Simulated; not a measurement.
Start from LiOsO₃ (space group R3c, No. 161; a = 5.030 Å, c = 13.219 Å (hexagonal axes)).

Level of theory: PBEsol, PAW, cutoff 420 eV, without spin-orbit coupling.

One change was made to it. Results:

```json
[
 {"quantity": "lattice parameter a", "base": "5.030 Å", "after": "4.952 Å"},
 {"quantity": "c/a ratio", "base": "2.628", "after": "2.644"}
]
```

### Question
Name the change that was made.
A. P = 5 GPa
B. P = 10 GPa
C. P = 7.5 GPa

### Answer
C, P = 7.5 GPa. For comparison, the lattice parameter a in the other runs: P = 5 GPa gives 4.977 Å; P = 10 GPa gives 4.928 Å.

Relaxations keep the symmetry of their start, so a distortion to a lower symmetry or another phase is not found. In one run the seeded moments were lost during the SCF. No Hubbard U is applied, and the spin state is the run's own (LiOsO3 without spin polarisation); the real compound is a polar metal with no known magnetic order.
